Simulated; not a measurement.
Cell and atoms of amorphous Si₃₀N₄₀H:

```
CELL_PARAMETERS angstrom
      9.26194     0.00000     0.00000
      0.00000     9.26194     0.00000
      0.00000     0.00000     9.26194
ATOMIC_POSITIONS crystal
  Si 0.98584 0.86704 0.75812
  Si 0.27858 0.12820 0.11084
  Si 0.05563 0.41209 0.08904
  Si 0.61667 0.44337 0.78161
  Si 0.46602 0.27330 0.36472
  Si 0.96870 0.43068 0.35281
  Si 0.85809 0.72041 0.26181
  Si 0.73896 0.66436 0.68334
  Si 0.49325 0.87877 0.68856
  Si 0.03305 0.89747 0.03070
  Si 0.94973 0.13019 0.52589
  Si 0.11757 0.38822 0.63449
  Si 0.62342 0.18066 0.64194
  Si 0.33694 0.60977 0.73213
  Si 0.72721 0.91962 0.47430
  Si 0.37417 0.78292 0.45014
  Si 0.29433 0.33860 0.86869
  Si 0.75942 0.10865 0.88301
  Si 0.58567 0.84061 0.18818
  Si 0.74296 0.60040 0.01595
  Si 0.45884 0.57518 0.20662
  Si 0.50197 0.48198 0.51989
  Si 0.72733 0.40680 0.23499
  Si 0.31922 0.81487 0.99150
  Si 0.05086 0.89408 0.43604
  Si 0.50602 0.07028 0.94954
  Si 0.03908 0.59731 0.85675
  Si 0.60829 0.11967 0.21682
  Si 0.98570 0.14527 0.20057
  Si 0.16476 0.67849 0.23113
  N  0.16506 0.45141 0.94542
  N  0.99346 0.32726 0.51453
  N  0.36887 0.19190 0.95814
  N  0.91460 0.69748 0.72464
  N  0.31109 0.66217 0.11126
  N  0.48057 0.91132 0.04615
  N  0.38294 0.77421 0.81414
  N  0.10055 0.78098 0.89182
  N  0.57311 0.03902 0.77543
  N  0.49729 0.72974 0.30752
  N  0.90601 0.98778 0.89030
  N  0.64873 0.26597 0.31606
  N  0.15359 0.55439 0.69390
  N  0.89816 0.31680 0.20847
  N  0.19439 0.78212 0.38731
  N  0.20859 0.96020 0.06226
  N  0.65412 0.96750 0.30558
  N  0.02201 0.06988 0.36398
  N  0.66555 0.50567 0.60479
  N  0.42716 0.45306 0.80157
  N  0.87708 0.82016 0.41756
  N  0.10979 0.50124 0.25832
  N  0.82224 0.54407 0.32739
  N  0.61369 0.49564 0.11515
  N  0.41358 0.14509 0.24285
  N  0.40300 0.93566 0.54352
  N  0.39884 0.62931 0.56152
  N  0.65784 0.81595 0.61512
  N  0.01315 0.76944 0.16891
  N  0.12800 0.23155 0.12464
  N  0.03582 0.97582 0.61125
  N  0.70963 0.27382 0.78517
  N  0.66361 0.12676 0.03916
  N  0.42804 0.45185 0.34413
  N  0.76646 0.09376 0.55169
  N  0.73757 0.75613 0.12232
  N  0.20260 0.25753 0.72104
  N  0.91701 0.52423 0.99353
  N  0.48963 0.28181 0.55151
  N  0.67146 0.60710 0.85001
  H  0.22592 0.15710 0.68165
```

Methods: PBE, scalar-relativistic without spin-orbit coupling; r2SCAN, scalar-relativistic without spin-orbit coupling; HSE06, scalar-relativistic without spin-orbit coupling. Neutral PBE cell, which sets geometry, pressure and energy: sampling: a 2×2×2 Γ-centred mesh; Fermi-Dirac width 0.02 eV; collinear spin, started from a total moment of 1 μB. The usual formal charges leave 1 electrons over, so the level spacing at the Fermi energy parts defect or band states and needn't be the band gap. In the spin-polarised cell the level spacing at the Fermi energy can part levels of unlike spin. Exact exchange is cut at the faces of this 9 Å cell, which leaves hybrid gaps a finite-size error.

The cell was made by melting and quenching with the CHGNet potential and then relaxed with DFT. N atoms were pushed apart during the dynamics, to hinder bonds among them. The hot cell started wider than the set density and was brought back towards it in steps. It is the lowest in DFT energy of 2 quenches. It is a model cell: composition and starting density were chosen by hand, and all elements were melted together. No dispersion term was used. The simulated quench is rapid and tends to freeze in more defects than a deposited or slowly cooled glass has. Values belong to this one cell and scatter from quench to quench. The volume was held where the preparation left it.

**Question.** Give the pressure, the energy against reference phases and the spacing of the highest filled and lowest empty levels.

**Answer.** 
- Pressure on a 2×2×2 Γ-centred mesh = 1.43 GPa
- Largest force and stress component on that mesh (the relaxation ran on the zone centre alone) = 0.12 eV/Å and 4.7 GPa
- Energy relative to beta Si3N4 + H2 gas (lowest mix at this level among the phases computed, not always the ambient ones) = 0.404 eV/atom
- Level spacing at the Fermi energy on a 2×2×2 Γ-centred mesh (PBE) = 0.71 eV
- Level spacing at the Fermi energy at the zone centre (PBE) = 0.78 eV
- Level spacing at the Fermi energy at the zone centre (r2SCAN) = 1.24 eV
- Level spacing at the Fermi energy at the zone centre (HSE06) = 1.95 eV
- Distance between the nearest levels spread over more than a fifth of the atoms or a third of the atoms of their main element (six at least) (PBE, zone centre) = 2.38 eV
- Net moment = 1.00 μB

**Question.** At PBE and the zone centre, how localised are the states just below and above the Fermi level (participation number: the atoms over which a state spreads)?

**Answer.** The highest filled state is spread over 4.3 atoms' worth, largest on N56, with weights by element (charge in smoothed Voronoi cells) N 0.88, Si 0.12, H 0.00. The lowest empty state is spread over 7.3 atoms' worth, largest on Si29, with weights by element (charge in smoothed Voronoi cells) Si 0.53, N 0.47, H 0.00.

At PBE the levels at both edges of the gap are localised (band-tail or defect states), and the nearest spread-out levels lie 2.4 eV apart at the zone centre.

Cut-offs for bonds: Si-Si 2.60 Å, Si-N 2.34 Å, Si-H 1.70 Å, N-N 1.70 Å, N-H 1.22 Å, H-H 0.90 Å. Two cations that share two anions don't count as bonded, nor two that share one unless they lie closer than Si-Si 2.38 Å.

Added carriers, by PBE, scalar-relativistic without spin-orbit coupling run with an electronic-structure code on the zone centre alone. Charged cells keep the cell fixed and stand in a uniform background, with no image correction, at a width of 0.01 eV; where the count is odd the moment is locked at 1 μB, unless the neutral cell bore moments. Each starts from the undistorted neutral geometry alone. PBE's self-interaction favours spread-out carriers, so it can miss traps that a hybrid finds.

**Question.** What happens at PBE when the cell takes an extra electron and the atoms relax?

**Answer.** Relaxation lowers the charged cell by 0.77 eV. The largest moves are Si10 0.22 Å, Si29 0.15 Å, N41 0.08 Å, Si24 0.08 Å. Bonds formed: Si10-Si29. Made neutral again at that geometry, the cell lies +0.26 eV from the neutral start.

**Question.** What happens at PBE when the cell takes a hole and the atoms relax?

**Answer.** Relaxation lowers the charged cell by 0.43 eV. The largest moves are Si29 0.31 Å, Si10 0.15 Å, N38 0.08 Å, Si6 0.08 Å. No bond crosses its cut-off with a change of over 0.15 Å. Made neutral again at that geometry, the cell lies +0.94 eV from the neutral start.

A PBE run started with 1 μB on atoms that lack a bond or may hold spare charge kept moments, at no lower energy.
